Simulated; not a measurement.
**Molecular dynamics of Pt, 300 K**

System: Pt (fcc), cell Pt32, started from the crystal, held near 4 GPa [in the run: it stayed crystalline; mean temperature 293 K (target 300 K); density 20.84 g/cm³, volume +3 % from the start crystal's, whose lattice constant was set to 3.92 Å].

Level of theory: PBE (plane waves, PAW).

```yaml
number_of_atoms: 32
time_step: 4.0 fs; target pressure 4 GPa
sampled_time: 6.2 ps (NVE); in preparation the cell's shape was held
plane_wave_cutoff: 420 eV
k-points: 2x2x2 mesh shifted by half a step
Fermi-Dirac width: 0.086 eV
spin: not polarised; no spin-orbit coupling
```

* **mean temperature**: 293 K
* **mean pressure**: 4.04 ± 0.01 GPa
* **volume per atom**: 15.5 Å³
* **density**: 20.84 g/cm³
* **first peak of g(r)**: 2.79 Å, height 9.9
* **first minimum of g(r)**: near 3.4 Å (within a stretch where g is nil)
* **coordination of Pt (bonds up to Pt-Pt 3.42 Å)**: 12.00 (12-fold 100 %)
* **Pt-Pt-Pt angle**: mean 98°, spread 36°, most frequent near 62°
* **state**: no diffusion is seen within 6.2 ps, and the crystal keeps its order
* **mean vibrational (phonon) frequency**: 3.4 THz
* **list of vibrational (phonon) peaks (above a quarter of the tallest; of peaks within two resolution widths the taller alone)**: 2.1, 4.5, 5.7 THz (resolution 0.5 THz; a cell of 32 atoms holds only a few wave vectors, so these needn't be the peaks of the bulk crystal's density of states)

Preparation at the same level, by Langevin dynamics: warm 0.16 ps from 600 to 300 K; settle 1.39 ps at 300 K, volume free; hold 0.28 ps at 300 K. A crystal that survives a few picoseconds in a small periodic cell needn't be the stable phase at this temperature. On the run's last frame a denser k-mesh moved the forces by 0.032 eV/Å rms, the static pressure by 0.37 GPa and the free energy by -2 meV/atom, which is about how far such values are converged. Warnings of the run: stress scf threshold loose, symmetry auto disabled.

The run lasts picoseconds, in a cell of about a nanometre.
